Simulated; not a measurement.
**How far PBE and PBEsol part for HfO2, tensor shear ε_xy = −0.91 %**

The reference is HfO2 (space group P4_2/nmc, No. 137; a = 3.605 Å, c = 5.265 Å). Axes: x, y, z lie along a, b, c of the conventional cell.

(Cell as relaxed with PBE.)

Levels (PAW, earlier PAW set): PBE (420 eV, no spin-orbit coupling); PBEsol (420 eV, spin-orbit coupling left out).

Each level relaxes its own structure.

```csv
base,PBE,PBEsol
volume per atom,11.40 Å³,10.96 Å³
lattice parameter a,3.605 Å,3.568 Å
band gap,4.67 eV,4.57 eV
```

The change: tensor shear ε_xy = −0.91 % (engineering shear γ = -0.0182); the atoms relax in the strained cell.

```tsv
quantity	PBE	PBEsol
electron mass (principal values)	0.87, 0.94, 1.1 mₑ (at Γ)	0.77, 0.82, 1.0 mₑ (at Γ)
stress (xx, yy, zz, yz, xz, xy; compression positive)	(0.00, 0.00, 0.04, 0.00, 0.00, 2.99) GPa	(0.00, 0.00, 0.03, 0.00, 0.00, 3.26) GPa
band gap	4.64 eV	4.54 eV
smallest direct gap	4.66 eV	4.57 eV
energy relative to the base (free energy F)	+1.9 meV/atom	+2.0 meV/atom
```

PBE's band gap lies 0.10 eV above PBEsol's; PBE's smallest direct gap lies 0.09 eV above PBEsol's. Neither level is exact; PBEsol is the comparison here, not a measurement.

With Hf present, leaving out spin-orbit coupling can change the band edges. Effective masses come from finite differences of ±0.01 Å⁻¹. No phonon test of stability was made. This is not the structure that HfO2 has at room temperature and ambient pressure.
